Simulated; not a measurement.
## A computed series for Ni: response to strain

Take Ni in the fcc (Cu type) structure (space group Fm-3m, No. 225; a = 3.5206 Å; ferromagnetic; relaxed with 0.1 eV smearing) as the base. Axes: x, y, z lie along the cube axes.

Strains are applied to the cell and any free atomic positions relax; under biaxial strain the out-of-plane vector relaxes too; under stress the whole cell relaxes.

Calculations: PBE, no SOC.

Notes on the quantities. pressure: mean of the normal stresses, compression positive; energy relative to the base: free energy F.

```json
[
 {"case": "base", "shortest interatomic distance": "2.489 Å", "largest site moment": "0.67 μB", "pressure": "0.0 GPa", "energy relative to the base": "0 meV/atom"},
 {"case": "biaxial strain +2.25 %, plane normal [001], relaxed out of plane", "shortest interatomic distance": "2.485 Å", "largest site moment": "0.67 μB", "pressure": "-3.2 GPa", "energy relative to the base": "+7.7 meV/atom"},
 {"case": "biaxial strain +4.80 %, plane normal [001], relaxed out of plane", "shortest interatomic distance": "2.479 Å", "largest site moment": "0.67 μB", "pressure": "-5.3 GPa", "energy relative to the base": "+30 meV/atom"},
 {"case": "isotropic strain −4.87 %", "shortest interatomic distance": "2.368 Å", "largest site moment": "0.61 μB", "pressure": "42.5 GPa", "energy relative to the base": "+174 meV/atom"},
 {"case": "isotropic strain −4.79 %", "shortest interatomic distance": "2.370 Å", "largest site moment": "0.61 μB", "pressure": "41.5 GPa", "energy relative to the base": "+168 meV/atom"},
 {"case": "uniaxial strain ε_xx = −1.29 %", "shortest interatomic distance": "2.473 Å", "largest site moment": "0.66 μB", "pressure": "2.6 GPa", "energy relative to the base": "+1.6 meV/atom"},
 {"case": "uniaxial strain ε_xx = +1.05 %", "shortest interatomic distance": "2.489 Å", "largest site moment": "0.67 μB", "pressure": "-2.0 GPa", "energy relative to the base": "+1.0 meV/atom"},
 {"case": "uniaxial strain ε_zz = −2.10 %", "shortest interatomic distance": "2.463 Å", "largest site moment": "0.66 μB", "pressure": "4.4 GPa", "energy relative to the base": "+4.3 meV/atom"},
 {"case": "uniaxial stress, 1 GPa compression along x", "shortest interatomic distance": "2.485 Å", "largest site moment": "0.66 μB", "pressure": "–", "energy relative to the base": "+0.2 meV/atom"},
 {"case": "tensor shear ε_yz = +0.80 %", "shortest interatomic distance": "2.470 Å", "largest site moment": "0.67 μB", "pressure": "0.1 GPa", "energy relative to the base": "+1.1 meV/atom"}
]
```

Other magnetic orders, which the real material may have, were not ruled out. Stability under load was not tested beyond the relaxation.
